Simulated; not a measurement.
# A computed series for CdSe: element substitutions

Base system: CdSe in the wurtzite structure (space group P6_3mc, No. 186).

```
CELL_PARAMETERS angstrom
      4.30206     0.00000     0.00000
     -2.15103     3.72569     0.00000
      0.00000     0.00000     7.02135
ATOMIC_POSITIONS crystal
  Cd 0.66667 0.33333 0.00046
  Cd 0.33333 0.66667 0.50046
  Se 0.66667 0.33333 0.62474
  Se 0.33333 0.66667 0.12474
```

Each row replaces one element on all its sites; cell and atoms are relaxed.

Levels (PAW, earlier PAW set): PBEsol (420 eV, spin-orbit coupling left out); r2SCAN (500 eV, spin-orbit coupling left out); PBEsol+SOC (420 eV, with spin-orbit coupling).

Band gaps by level, all at the geometries relaxed with PBEsol:

```json
[
 {"case": "base", "PBEsol": "0.54 eV", "r2SCAN": "1.16 eV", "PBEsol+SOC": "0.42 eV"},
 {"case": "Se → S", "PBEsol": "1.09 eV", "r2SCAN": "1.69 eV", "PBEsol+SOC": "1.08 eV"},
 {"case": "Se → Os", "PBEsol": "zero", "r2SCAN": "zero", "PBEsol+SOC": "zero"}
]
```

Single points use the geometry relaxed with PBEsol. Differences between runs with and without spin-orbit coupling are approximate. Spin-orbit coupling, missing from the scalar runs, can matter with Os. Whether these cells are dynamically stable was not tested. As relaxed here, CdOs is a hypothetical phase, not in the database extracts checked. The runs without spin-orbit coupling are not spin-polarised. CdOs (to P6_3/mmc) changed shape or symmetry markedly on relaxing and may have left the parent's structure type. CdOs has a high density of states at the Fermi level and may be magnetic at this level.
